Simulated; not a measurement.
Start from Ir in the fcc (Cu type) structure (space group Fm-3m, No. 225; relaxed with 0.1 eV smearing).

```xyz
1
Lattice="0.0000 1.9358 1.9358 1.9358 0.0000 1.9358 1.9358 1.9358 0.0000" Properties=species:S:1:pos:R:3 pbc="T T T"
Ir     0.0000     0.0000     0.0000
```

Cartesian axes are those of the cell as printed.

Calculations: PBE (plane waves to 420 eV, PAW, no spin-orbit coupling).

For the base:

| Item | Value |
|---|---|
| Shortest interatomic distance | 5.173 bohr |

The change: the cell is stretched by 3.14 % along z with no lateral relaxation; the atoms relax in the strained cell.

Task: How does this affect the stress?

Result: The stress (xx, yy, zz, yz, xz, xy; compression positive) comes out as (-6.3, -6.3, -16.4, 0.0, 0.0, 0.0) GPa.

Task: What happens to the energy relative to the base?

Result: The energy increases by 24 meV/atom.

Task: What does the calculation give for the shortest interatomic distance after the change?

Result: The shortest interatomic distance is still 5.173 bohr.

Whether these cells are dynamically stable was not tested. All final runs are without spin polarisation.

The program is a quantum-chemistry and plane-wave code.
